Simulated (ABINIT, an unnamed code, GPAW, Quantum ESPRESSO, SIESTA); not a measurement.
# Code comparison for ZnS (P6_3mc, 4 atoms in the cell)

Self-consistent single point.

```
CELL_PARAMETERS angstrom
      3.76203     0.00000     0.00000
     -1.88102     3.25802     0.00000
      0.00000     0.00000     6.16624
ATOMIC_POSITIONS crystal
  Zn 0.33333 0.66667 0.00014
  Zn 0.66667 0.33333 0.50014
  S  0.33333 0.66667 0.37486
  S  0.66667 0.33333 0.87486
```

Shared settings, as the unnamed code writes them: kpoints.mp_grid.grid = 7 7 4; scf.occupations.method = fermi_dirac; scf.occupations.width = 0.0037 Ry. Potentials and cutoffs stand in the table.

```json
[
 {"code": "ABINIT", "model": "PBE, PAW (JTH v2.0 PBE PAW)", "pressure (GPa)": "5.17", "largest force (eV/Å)": "0.019", "gap on the mesh (eV)": "2.366", "cutoff": "30 Ha"},
 {"code": "unnamed code", "model": "PBE, default PAW files", "pressure (GPa)": "5.22", "largest force (eV/Å)": "0.019", "gap on the mesh (eV)": "2.379", "cutoff": "default"},
 {"code": "GPAW", "model": "PBE, GPAW PAW datasets PBE (gpaw-data 1.0.1)", "pressure (GPa)": "5.38", "largest force (eV/Å)": "0.020", "gap on the mesh (eV)": "2.371", "cutoff": "800 eV"},
 {"code": "SIESTA", "model": "GGA PBE, numerical atomic orbitals DZP, PseudoDojo PBE standard norm-conserving potentials (rewritten from UPF to PSML)", "pressure (GPa)": "4.34", "largest force (eV/Å)": "0.034", "gap on the mesh (eV)": "2.916", "cutoff": "grid 300 Ry"},
 {"code": "Quantum ESPRESSO", "model": "PBE, GBRV 1.5 ultrasoft (PBE) pseudopotentials", "pressure (GPa)": "5.09", "largest force (eV/Å)": "0.019", "gap on the mesh (eV)": "2.374", "cutoff": "50 Ry"}
]
```

Gaps are read on the mesh.

The spread over the programs that give each value: pressure within 1.04 GPa; largest force within 0.015 eV/Å; gap on the mesh within 0.550 eV.

SIESTA uses small atom-centred bases, whose incompleteness enters pressures, forces and empty levels differently from a plane-wave cutoff. The unnamed code's pressure is given at a fixed set of plane waves, as the other plane-wave codes print theirs; with its correction for the finite basis it is 5.29 GPa. In the gap, SIESTA (by 0.544) lies more than 0.12 eV from the median of the plane-wave programs.

On the base mesh (5 5 3) the same programs gave: the unnamed code pressure 5.27 GPa, gap on the mesh 2.377 eV; Quantum ESPRESSO pressure 5.14 GPa, gap on the mesh 2.372 eV; ABINIT pressure 5.23 GPa, gap on the mesh 2.365 eV; GPAW pressure 5.44 GPa, gap on the mesh 2.370 eV; SIESTA pressure 4.39 GPa, gap on the mesh 2.914 eV.

The starting cell comes from a database of computed structures (which also holds hypothetical and non-ambient phases and stackings), without a prior relaxation at this level. Its lattice was rescaled by a random factor within 2.5 % of one.

Left out of this page: CP2K (on another mesh); FLEUR (with a known weakness of the program).

Keys are those of the unnamed code.
